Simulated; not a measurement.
Given:

```xyz
2
Lattice="0.0626 3.0785 3.0785 3.0785 0.0626 3.0785 3.0785 3.0785 0.0626" Properties=species:S:1:pos:R:3 pbc="T T T"
Zn     3.0999     3.0999     3.0999
Te     1.5647     1.5647     1.5647
```

These are PBEsol with spin-orbit coupling, rigid bands (plane waves, PAW) values and carry that method's errors. Condition of this run: uniaxial stress along [111] of -2 GPa (compression positive) (the target of the relaxation). How the cell was made: cell and atoms relaxed with PBEsol, then loaded as said.

**Question.** What conductivity effective mass do dilute holes have at 300 K, from the diagonal element of σ/τ along a cubic axis (x, y or z)?

**Answer.** 0.30 mₑ. This hides a strong anisotropy: under this tension holes are heavier along [111] than across it.

**Question.** Predict the electron conductivity mass (n e² τ/σ) at 300 K, from the same diagonal element.

**Answer.** 0.083 mₑ. Electrons are slightly lighter along [111] than across it.

**Question.** And the band gap?

**Answer.** 0.81 eV at this level; semilocal functionals usually fall short of the measured gap.

Rigid bands, one relaxation time for all states, no polarons.
